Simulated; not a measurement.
Worked example: relaxation of the atoms of Y₂CN₂O₂ (P3m1, 7 atoms in the cell).

Method: LDA (PW92), default PAW files made with PBE (plane waves).

The change in words: one atom moved by 0.15 angstrom; relax: default → atoms; relax.f_tol: default → 0.2 eV/Å. Reference geometry:
```
Y2C(NO)2
1.0
    3.71748     0.00000     0.00000
   -1.85874     3.21944     0.00000
    0.00000     0.00000     8.20970
Y C N O
2 1 2 2
Direct
  0.33333   0.66667   0.67752
  0.66667   0.33333   0.32248
  0.00000   0.00000   0.00000
  0.00000   0.00000   0.15015
  0.00000   0.00000   0.84985
  0.33333   0.66667   0.39666
  0.66667   0.33333   0.60334
```

Reference input (self-consistent single point, DFT, LDA (PW92), plane waves, default PAW files made with PBE): basis.ecutwfc = 420 eV; kpoints.mp_grid.grid = 8 8 3; hamiltonian.xc = lda; hamiltonian.pseudopotentials = {kind: paw} (the program's default PAW files); scf.occupations.method = fermi_dirac; scf.occupations.width = 0.01 eV. This run's input differs from it in these lines:

```diff
@@ -6,3 +6,3 @@
   atoms:
-    - { symbol: Y, position: [0.33333300, 0.66666700, 0.67752000] }
+    - { symbol: Y, position: [0.33333300, 0.66666700, 0.69579100] }
     - { symbol: Y, position: [0.66666700, 0.33333300, 0.32248000] }
@@ -22,2 +22,4 @@
   occupations: { method: fermi_dirac, width: 0.01 eV }
+relax:
+  f_tol: 0.2
 output:
```

Output, abridged:

```
   [... SCF lines of the steps left out ...]
relax step   1: F+E_penalty+E_count = -9602.85685937 eV  Δ(F+E_penalty+E_count) = +0.000e0 eV  max|allowed force component| = 2.355e0 eV/Å  Δτ_max = 0.0000 Å  (7 SCF iters, dr2 threshold 1.00e-4 eV, accepted)
relax step   2: F+E_penalty+E_count = -9602.93120506 eV  Δ(F+E_penalty+E_count) = -7.435e-2 eV  max|allowed force component| = 1.622e0 eV/Å  Δτ_max = 0.1954 Å  (8 SCF iters, dr2 threshold 1.00e-4 eV, accepted)
relax step   3: F+E_penalty+E_count = -9603.06170194 eV  Δ(F+E_penalty+E_count) = -1.305e-1 eV  max|allowed force component| = 3.259e-1 eV/Å  Δτ_max = 0.0664 Å  (6 SCF iters, dr2 threshold 1.00e-4 eV, accepted)
relax step   4: F+E_penalty+E_count = -9603.06744329 eV  Δ(F+E_penalty+E_count) = -5.741e-3 eV  max|allowed force component| = 2.283e-1 eV/Å  Δτ_max = 0.0267 Å  (7 SCF iters, accepted)
relax step   5: F+E_penalty+E_count = -9603.06814962 eV  Δ(F+E_penalty+E_count) = -7.063e-4 eV  max|allowed force component| = 7.804e-3 eV/Å  Δτ_max = 0.0048 Å  (6 SCF iters, accepted)
the relaxation is at rest under the 6 symmetry operations that the run kept from its start: a minimum is not shown …
Free energy (F): -9603.068150 eV
Internal energy: -9603.068150 eV  (E = F + TS)
E sigma→0 (E₀):  -9603.068150 eV
Fermi energy:    8.762495 eV
--- Forces (eV/Å), atoms counted from 1 ---
  atom   1  Y     -0.00000000    -0.00000000     0.00106175
  atom   2  Y      0.00000000     0.00000000     0.00014486
  atom   3  C     -0.00000000     0.00000000    -0.00072596
  atom   4  N     -0.00000000    -0.00000000     0.00760021
  atom   5  N      0.00000000     0.00000000    -0.00778956
  atom   6  O     -0.00000000    -0.00000000    -0.00207342
   [... lines left out ...]
    - { symbol: N, position: [3.211534266150629e-19, -3.2115334022509737e-19, 0.15264124865975892] }
    - { symbol: N, position: [3.537036704905073e-19, -3.537035753445575e-19, 0.8525937471377738] }
    - { symbol: O, position: [0.3333333333333333, 0.6666666666666666, 0.40023182031511556] }
    - { symbol: O, position: [0.6666666666666667, 0.33333333333333326, 0.604983424723097] }
```

The run converged. 

Summary of the result:
- Free energy E − TS (on the zero of these files) = -9603.0681 eV
- Top of the valence band (on the code's own zero) = 6.90 eV
- Gap on the k-point mesh = 3.72 eV
- Pressure = -6.73 GPa
- Largest force (vector length) = 0.008 eV/Å
- Relaxation steps = 5

The starting cell comes from a database of computed structures (which also holds hypothetical and non-ambient phases and stackings), without a prior relaxation at this level. Its lattice was rescaled by up to half a per cent. For this run, on top of that: one atom moved by 0.15 angstrom. The relaxation keeps the symmetry of its start, so its end need not be a minimum. The program's pressure includes its estimate of the finite-basis (Pulay) stress. Without the estimate this run gives -7.37 GPa.

Cost on one core of a shared machine: roughly 40 s.

Keys are those of the program.
